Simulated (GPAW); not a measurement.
A self-consistent single point of body-centred cubic Pt with every second atom missing (1 atom in the cell) with GPAW. Platinum's stable phase is face-centred cubic, so the host is a hypothetical one.

Method: LDA (Perdew-Wang 92), GPAW PAW datasets LDA (gpaw-data 1.0.1) (plane waves; GPAW 25.7.0).

The change in words: 2 x 1 x 1 supercell, one Pt atom taken out, nothing relaxed; kpts: 11 11 11 → 6 11 11. Reference geometry:
```yaml
crystal:
  lattice:
    - [-1.57947, 1.57947, 1.57947]
    - [1.57947, -1.57947, 1.57947]
    - [1.57947, 1.57947, -1.57947]
  atoms:
    - { symbol: Pt, position: [0.00000, 0.00000, 0.00000] }
```

Reference input (self-consistent single point, DFT LDA (Perdew-Wang 92), plane waves, GPAW PAW datasets LDA (gpaw-data 1.0.1)): mode = pw; ecut = 550 eV; xc = LDA; kpts = 11 11 11; mesh shift (steps) = 0 0 0; occupations.name = fermi-dirac; occupations.width = 0.1 eV; nbands = -7; symmetry.symmorphic = false; symmetry.tolerance = 0.0005; maxiter = 120. This run's input differs from it in these lines:

```diff
@@ -5,6 +5,6 @@
 atoms = Atoms(['Pt'],
-              cell=[[-1.579467, 1.579467, 1.579467],
+              cell=[[-3.158934, 3.158934, 3.158934],
                     [1.579467, -1.579467, 1.579467],
                     [1.579467, 1.579467, -1.579467]],
-              scaled_positions=[[0.000000, 0.000000, 0.000000]],
+              scaled_positions=[[0.500000, 0.000000, 0.000000]],
               pbc=True)
@@ -13,3 +13,3 @@
             xc='LDA',
-            kpts=(11, 11, 11),
+            kpts={'size': (6, 11, 11), 'gamma': True},
             occupations=FermiDirac(0.1),
```

The program printed (abridged):

```
     iter     time        total  log10-change:
                         energy   eigst   dens
iter:   1 --:--:--    -6.390900
iter:   2 --:--:--    -6.258888   -2.02  -1.34
iter:   3 --:--:--    -5.896466   -1.59  -1.40
iter:   4 --:--:--    -5.886462   -3.62  -1.91
iter:   5 --:--:--    -5.871428   -3.00  -1.97
iter:   6 --:--:--    -5.871608   -4.02  -2.63
iter:   7 --:--:--    -5.871499c  -4.87  -2.68
iter:   8 --:--:--    -5.871577c  -4.88  -2.85
iter:   9 --:--:--    -5.871648c  -5.88  -3.13
iter:  10 --:--:--    -5.871731c  -5.52  -3.24
iter:  11 --:--:--    -5.871760c  -6.39  -3.85
iter:  12 --:--:--    -5.871760c  -7.68c -4.05c
Converged after 12 iterations.

Dipole moment: (0.000000, -0.000000, 0.000000) |e|*Ang

Energy contributions relative to reference atoms: (reference = -500096.748869)

Kinetic:        -23.153755
Potential:      +19.035306
External:        +0.000000
XC:              -1.120956
Entropy (-ST):   -0.094055
Local:           -0.585327
SIC:             +0.000000
--------------------------
Free energy:     -5.918788
Extrapolated:    -5.871760

Showing only first 2 kpts
 Kpt  Band  Eigenvalues  Occupancy
  0     6      1.05693    1.99806
  0     7      1.74186    1.04455
  0     8      1.99328    0.16257
  0     9      6.24510    0.00000

  1     6      0.74541    1.99991
  1     7      1.56888    1.72091
  1     8      1.65024    1.46424
  1     9      6.91896    0.00000

Fermi level: 1.75078

No gap
No difference between direct/indirect transitions
Energy (eV): -5.87176

Forces in eV/Ang:
  0 Pt    0.00000    0.00000    0.00000

Stress tensor:
     0.187992     0.000005     0.000005
     0.000005     0.081706    -0.064433
     0.000005    -0.064433     0.081706
Stress (GPa, Voigt): [ 3.01196e+01  1.30907e+01  1.30907e+01 -1.03233e+01  8.00000e-04
  8.00000e-04]
```

The run converged in 12 iterations. GPAW prints stress with tension positive. Against the reference run the free energy rises by 1.83 eV/atom. With half of the atoms gone, this is not the formation energy of an isolated vacancy.

The starting cell comes from a database of computed structures (which also holds hypothetical and non-ambient phases and stackings), without a prior relaxation at this level. Its lattice was rescaled by up to half a per cent. Spin polarisation is off.

Cost on one core of a shared machine: roughly 50 s.
